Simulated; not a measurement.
# A computed series for Mg2Ge: pressure series

Take Mg2Ge in the anti-fluorite structure (space group Fm-3m, No. 225; a = 6.364 Å) as the base.

Cell and atoms are relaxed at each pressure.

All numbers come from PBEsol (PAW, scalar-relativistic without spin-orbit coupling).

Notes on the quantities. enthalpy: H = E + PV relative to the base's energy.

```
case               band gap     density       enthalpy
-----------------  --------  ----------  -------------
base                0.08 eV  3.12 g/cm³              –
pressure −2 GPa     0.12 eV  3.00 g/cm³  -0.27 eV/atom
pressure −1 GPa     0.10 eV  3.06 g/cm³  -0.14 eV/atom
pressure 2.1 GPa       zero  3.24 g/cm³  +0.28 eV/atom
pressure 4.5 GPa       zero  3.36 g/cm³  +0.58 eV/atom
pressure 9 GPa         zero  3.56 g/cm³  +1.12 eV/atom
pressure 15 GPa        zero  3.79 g/cm³  +1.81 eV/atom
pressure 22.5 GPa      zero  4.03 g/cm³  +2.61 eV/atom
pressure 30 GPa        zero  4.25 g/cm³  +3.37 eV/atom
```

Load acts through the strain it causes; cell and atoms are relaxed under it. No phonon test of stability was made. No other phases were tried under pressure. All final runs are without spin polarisation. Gaps under 0.05 eV, about the width of the smearing, are given as zero. A zero or small gap of Mg2Ge can be the functional's error rather than a property of the material.
